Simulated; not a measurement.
**2 layers of HfS2, twisted by 21.8° from the antiparallel setting (HfS2 octahedral (1T))**

Calculation: PBE+D3(BJ) (plane waves to 420 eV, PAW). Spin–orbit coupling is left out; PBE gaps are too small against experiment. Its k-point mesh 4×4×1, Fermi–Dirac width 0.01 eV. A dipole correction is on.

The gap between facing atomic planes is 3.13 Å and the step of the vacuum level across the stack (top less bottom) comes out as 0.00 eV. The interaction energy of the frozen layers is -19.4 meV/Å². The interaction energy without the D3 term at this geometry is +3.7 meV/Å² and the PBE gap over the mesh and listed points off it comes out as 1.22 eV. The valence and conduction edges under the vacuum level of the lower face comes out as 6.36 and 5.14 eV.

```yaml
crystal:
  lattice:
    - [9.57162, 0.00000, 0.00000]
    - [-4.78581, 8.28927, 0.00000]
    - [0.00000, 0.00000, 27.05000]
  atoms:
    - { symbol: S, position: [0.23878, 0.04786, 0.33415] }
    - { symbol: S, position: [0.38073, 0.47613, 0.33426] }
    - { symbol: S, position: [0.52387, 0.90460, 0.33426] }
    - { symbol: S, position: [0.66667, 0.33333, 0.33422] }
    - { symbol: S, position: [0.80907, 0.76122, 0.33415] }
    - { symbol: S, position: [0.95214, 0.19093, 0.33415] }
    - { symbol: S, position: [0.09540, 0.61927, 0.33426] }
    - { symbol: Hf, position: [0.00000, 0.00000, 0.38765] }
    - { symbol: Hf, position: [0.14259, 0.42891, 0.38807] }
    - { symbol: Hf, position: [0.28632, 0.85741, 0.38807] }
    - { symbol: Hf, position: [0.42867, 0.28579, 0.38808] }
    - { symbol: Hf, position: [0.57109, 0.71368, 0.38807] }
    - { symbol: Hf, position: [0.71421, 0.14288, 0.38808] }
    - { symbol: Hf, position: [0.85712, 0.57133, 0.38808] }
    - { symbol: S, position: [0.18977, 0.23806, 0.44133] }
    - { symbol: S, position: [0.33333, 0.66667, 0.44206] }
    - { symbol: S, position: [0.47650, 0.09574, 0.44193] }
    - { symbol: S, position: [0.61924, 0.52350, 0.44193] }
    - { symbol: S, position: [0.76194, 0.95170, 0.44133] }
    - { symbol: S, position: [0.90426, 0.38076, 0.44193] }
    - { symbol: S, position: [0.04830, 0.81023, 0.44133] }
    - { symbol: S, position: [0.95170, 0.76194, 0.55867] }
    - { symbol: S, position: [0.81023, 0.04830, 0.55867] }
    - { symbol: S, position: [0.09574, 0.47650, 0.55807] }
    - { symbol: S, position: [0.38076, 0.90426, 0.55807] }
    - { symbol: S, position: [0.23806, 0.18977, 0.55867] }
    - { symbol: S, position: [0.52350, 0.61924, 0.55807] }
    - { symbol: S, position: [0.66667, 0.33333, 0.55794] }
    - { symbol: Hf, position: [0.14288, 0.71421, 0.61192] }
    - { symbol: Hf, position: [0.00000, 0.00000, 0.61235] }
    - { symbol: Hf, position: [0.28579, 0.42867, 0.61192] }
    - { symbol: Hf, position: [0.57133, 0.85712, 0.61192] }
    - { symbol: Hf, position: [0.42891, 0.14259, 0.61193] }
    - { symbol: Hf, position: [0.71368, 0.57109, 0.61193] }
    - { symbol: Hf, position: [0.85741, 0.28632, 0.61193] }
    - { symbol: S, position: [0.90460, 0.52387, 0.66574] }
    - { symbol: S, position: [0.76122, 0.80907, 0.66585] }
    - { symbol: S, position: [0.04786, 0.23878, 0.66585] }
    - { symbol: S, position: [0.33333, 0.66667, 0.66578] }
    - { symbol: S, position: [0.19093, 0.95214, 0.66585] }
    - { symbol: S, position: [0.47613, 0.38073, 0.66574] }
    - { symbol: S, position: [0.61927, 0.09540, 0.66574] }
```
